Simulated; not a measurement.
Consider a 16-atom cell of Be(Se,Te) started in the zinc blende structure, site fractions Se 0.500, Te 0.500, short-range order -0.33 among the nearest mixed sites of the first mixed sublattice (0 is random, a negative value favours unlike neighbours), space group P-4m2 at the end, an ordered arrangement that its symmetry holds. Its start:

```xyz
16
Lattice="0.0000 5.4296 5.3858 5.3858 0.0000 5.3858 5.3858 5.4296 0.0000" Properties=species:S:1:pos:R:3 pbc="T T T"
Be     0.0000     0.1050     0.0000
Be     2.6929     2.6098     0.0000
Be     2.6929     0.1050     2.6929
Be     5.3858     2.6098     2.6929
Be     0.0000     2.6098     2.6929
Be     2.6929     5.5346     2.6929
Be     2.6929     2.6098     5.3858
Be     5.3858     5.5346     5.3858
Se     1.3464     1.3574     1.3464
Te     4.0393     4.0722     1.3464
Se     4.0393     1.3574     4.0393
Te     6.7322     4.0722     4.0393
Te     1.3464     4.0722     4.0393
Se     4.0393     6.7869     4.0393
Te     4.0393     4.0722     6.7322
Se     6.7322     6.7869     6.7322
```

The mixing enthalpy is taken against the end members in the zinc blende type, relaxed in the same cell and mesh.

Levels used, each named beside its values: PBE (plane waves to 420 eV, PAW); HSE06 (plane waves to 420 eV, PAW). Geometries and values that name no level are of the first. Scalar-relativistic, without spin–orbit coupling; with elements this heavy it can move edges by tenths of an eV. Its k-point mesh 4×4×4, Fermi–Dirac width 0.01 eV. HSE06 ran on meshes of its own (3×3×3); its edges and gaps are taken over the mesh and over extra points off it, mostly where PBE has its edges.

| end member | weight | volume per atom (Å³) | PBE gap (eV) |
|---|---|---|---|
| BeSe | 0.500 | 17.37 | 2.68 |
| BeTe | 0.500 | 22.67 | 2.02 |

### Question
Predict the alloy's volume, bond lengths, mixing enthalpy and gap.

### Answer
```
Item                                                                                                    Value
----------------------------------------------------------  -------------------------------------------------
volume per atom                                                                                      19.98 Å³
Be–Te bonds (within 1.22 times the sum of covalent radii)        2.415 Å on average, from 2.415 to 2.415 (16)
Be–Se bonds (within 1.22 times the sum of covalent radii)        2.288 Å on average, from 2.288 to 2.288 (16)
mixing enthalpy per site of the mixed sublattice                                                       77 meV
departure of the mean lattice parameter from Vegard's line  under 0.15 %, inside the noise of the relaxations
PBE gap over the mesh and listed points off it                                                        1.90 eV
HSE06 gap (3×3×3 mesh)                                                                                2.63 eV
```
